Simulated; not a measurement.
Partial pair distribution functions of a relaxed model of amorphous gallium oxide (Ga₂₈O₄₂), broadened by 0.06 Å; density 4.82 g/cm³. The numbers are results of PBE, scalar-relativistic without spin-orbit coupling (plane waves to 420 eV, PAW), not measurements.

It comes from a melt-quench run on a machine-learned potential (CHGNet), relaxed afterwards by DFT. O atoms were pushed apart under 1.9 Å during the dynamics, to hinder bonds among them. The hot cell started wider than the set density and was brought back towards it in steps. It is the lowest in DFT energy of 2 quenches. It is a model cell: composition and starting density were chosen by hand, and all elements were melted together. No dispersion term was used. Its density started from a set value of 4.82 and ended at 4.82 g/cm³. The simulated quench (nominally 88 K/ps over its main leg) is rapid and tends to freeze in more defects than a deposited or slowly cooled glass has. One small periodic cell is one sample of the glass; other quenches scatter about these values. The volume was held where the preparation left it, at a PBE pressure of 1.0 GPa. Stress components on the final sampling reach 1.7 GPa.

```csv
r (Å),g Ga-O,g Ga-Ga,g O-O
1.60,0.01,0.00,0.00
1.70,0.58,0.00,0.00
1.80,5.13,0.00,0.00
1.90,9.04,0.00,0.00
2.00,4.22,0.00,0.00
2.10,1.12,0.00,0.00
2.20,0.33,0.00,0.00
2.30,0.05,0.00,0.00
2.40,0.01,0.00,0.02
2.50,0.06,0.01,0.52
2.60,0.05,0.13,1.41
2.70,0.08,0.38,1.61
2.80,0.24,1.06,2.20
2.90,0.35,1.23,2.74
3.00,0.26,1.29,2.84
3.10,0.39,2.81,2.44
3.20,0.49,2.73,1.83
3.30,0.62,2.26,1.50
3.40,0.64,2.93,1.14
3.50,0.87,1.91,0.72
3.60,1.26,0.87,0.58
3.70,1.28,0.62,0.53
3.80,1.19,0.51,0.60
3.90,1.12,0.52,0.76
4.00,1.23,0.57,0.58
4.10,1.20,0.45,0.54
4.20,1.26,0.51,0.62
4.30,1.58,0.48,0.49
4.40,1.65,0.48,0.46
4.50,1.56,0.62,0.73
4.60,1.47,0.97,0.73
4.70,1.20,1.13,0.79
4.80,1.18,1.34,0.95
```

Within 2.32 Å each Ga has 4.36 O neighbours on average.
